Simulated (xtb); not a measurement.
xtb 6.7.1, GFN1-xTB: Ir(acac)2(fmdH), 35 atoms. The geometry is a generated start, not checked to be a minimum at this level.

```json
{
  "method": "GFN1-xTB",
  "--acc": "1 (default)",
  "--etemp (K)": "300 (default)",
  "detailed input (--input)": "none: ANC optimiser, Lindh (1995) Hessian, microcycle=20, maxdispl=1.0, hlow=0.01 (default)",
  "basis_functions": "112",
  "valence_electrons": "104"
}
```

Charge 0 and multiplicity 1 are set for this test and not shown to be the ground state.

The structure is relaxed from this start with --opt LEVEL for the levels crude, sloppy, loose, lax, normal, tight, vtight, extreme, once each. Up to the end of the extreme run atoms move by at most 0.85 Å along an axis.

**Question.** What is the loosest level that ends within 5 meV of the extreme run, and how many cycles does it take?

**Answer.** normal: 45 cycles against 87, ending 2.3 meV above.

| level | cycles | energy above the extreme run (meV) | gradient norm (eV/Å) |
|---|---|---|---|
| crude | 3 | 49 | 0.18 |
| sloppy | 4 | 47 | 0.13 |
| loose | 5 | 46 | 0.098 |
| lax | 6 | 46 | 0.099 |
| normal | 45 | 2.3 | 0.028 |
| tight | 66 | 0.10 | 0.016 |
| vtight | 73 | 0.051 | 0.0095 |
| extreme | 87 | — | 0.0016 |
